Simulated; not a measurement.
**By hand: formation energy of RuO2 (rutile, P4₂/mnm) from the elements**

Consider the formation energy of RuO2 (rutile, P4₂/mnm) from the elements. Reaction: Ru (hcp) + O2 (gas) → RuO2 (rutile). Negative: the products are lower in energy. The value is per atom of the solid.

RuO2 (rutile, P4₂/mnm), 6 atoms in the cell; metallic (partly filled levels) with PBE; spin state with PBE: run without spin. Conventional cell: a = b = 4.523 Å, c = 3.119 Å, α = β = γ = 90.00°.

Method: PAW, neutral cells at 0 K with nuclei at rest, on structures from PBE. The program runs with its default PAW set. Other levels take these structures, unless marked own geometry. The lattices are those relaxed with PBE, so at other levels the solids can be strained, which adds to the spread. A dispersion term (D3(BJ), or D4 for r2SCAN) was computed beside these levels and is taken off wherever the name lacks it. No Hubbard U is applied.

Total energies of the cells in eV, at zero smearing width. They compare only within one column; the weights balance every element.

```json
[
 {"cell": "RuO2 (rutile)", "atoms": "6", "weight": "+1", "r2SCAN (own geometry)": "-14052.44232", "RPBE": "-14044.80565"},
 {"cell": "Ru (hcp)", "atoms": "2", "weight": "−1", "r2SCAN (own geometry)": "-11781.41118", "RPBE": "-11771.95309"},
 {"cell": "O2 (gas)", "atoms": "2", "weight": "−2", "r2SCAN (own geometry)": "-1131.96621", "RPBE": "-1133.88935"}
]
```

r2SCAN (own geometry): (-14052.44232) − (-11781.41118) − 2 × (-1131.96621) = -7.099 eV; dividing by 6 atoms gives -1.18 eV/atom.

RPBE: (-14044.80565) − (-11771.95309) − 2 × (-1133.88935) = -5.074 eV; dividing by 6 atoms gives -0.85 eV/atom.

What follows from the r2SCAN (own geometry) value: A formula unit of RuO2 has 3 atoms, so it forms with -1.1831 × 3 = -3.549 eV, or -342.4 kJ/mol at 96.485 kJ/mol per eV.
